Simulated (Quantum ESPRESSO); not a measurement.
## Sensitivity of a calculation on HfCo2 (Fd-3m, 6 atoms in the cell) to its settings

```
HfCo2
1.0
    0.00000     3.44900     3.44900
    3.44900     0.00000     3.44900
    3.44900     3.44900     0.00000
Hf Co
2 4
Direct
  0.00000   0.00000   0.00000
  0.25000   0.25000   0.25000
  0.62500   0.62500   0.62500
  0.12500   0.62500   0.62500
  0.62500   0.62500   0.12500
  0.62500   0.12500   0.62500
```
Moments meant for the start (each program seeds them in its own way; μB, in the order of the atoms Hf Hf Co Co Co Co): 0.0 0.0 3.0 3.0 3.0 3.0.

Base run A: PBEsol, PSlibrary ultrasoft (PBE) pseudopotentials (Quantum ESPRESSO 7.5), self-consistent single point.

Its settings: ecutwfc = 55 Ry; ecutrho = 330 Ry; occupations = smearing; smearing = marzari-vanderbilt; degauss = 0.0073499 Ry; nspin = 2; input_dft = pbesol; potentials = {Hf: Hf.pbe-spn-rrkjus_psl.1.0.0.UPF, Co: Co.pbe-n-rrkjus_psl.1.0.0.UPF}; K_POINTS = automatic 8 8 8 0 0 0; conv_thr = 1e-09 Ry; mixing_beta = 0.3.

The starting cell comes from a database of published, mostly measured structures (it also holds non-ambient and calculated ones), without a prior relaxation at this level. The magnetic order is the one reached from the typed start; others were not searched systematically. In the base run, with a pressure of about -10 GPa the cell is away from its equilibrium volume at this level.

ΔF is the free energy per atom less that of run A. 

Runs:
- B: lattice scaled by 0.985; ecutwfc: 55 Ry → 33 Ry; ecutrho: 330 Ry → 198 Ry
- C: smearing: marzari-vanderbilt → methfessel-paxton; degauss: 0.0073499 Ry → 0.02205 Ry
- D: ecutrho: 330 Ry → 550 Ry
- E: K_POINTS: automatic 8 8 8 0 0 0 → automatic 9 9 9 0 0 0

| run | ΔF (meV/atom) | pressure (GPa) | size of the net moment (μB/atom) | k-points |
|---|---|---|---|---|
| A | 0.00 | -10.40 | 0.47 | 29 |
| B | 100.8 | -7.82 | 0.30 | 29 |
| C | -0.60 | -10.65 | 0.44 | 29 |
| D | 0.06 | -10.42 | 0.47 | 29 |
| E | -0.14 | -10.49 | 0.45 | 35 |

Run B against A: The free energy rises by 101 meV/atom, the pressure goes from -10.40 to -7.82 GPa and the size of the net moment goes from 0.47 to 0.30 μB/atom. Two changes are mixed here. Slightly compressing a cell under negative pressure should lower its energy, so the rise comes from the lower cutoffs and not from the compression. The pressure of run B isn't converged with the cutoffs either.

Run C against A: The free energy is nearly the same (within 1 meV/atom), the pressure goes from -10.40 to -10.65 GPa and the size of the net moment hardly changes (0.47 to 0.44 μB/atom).
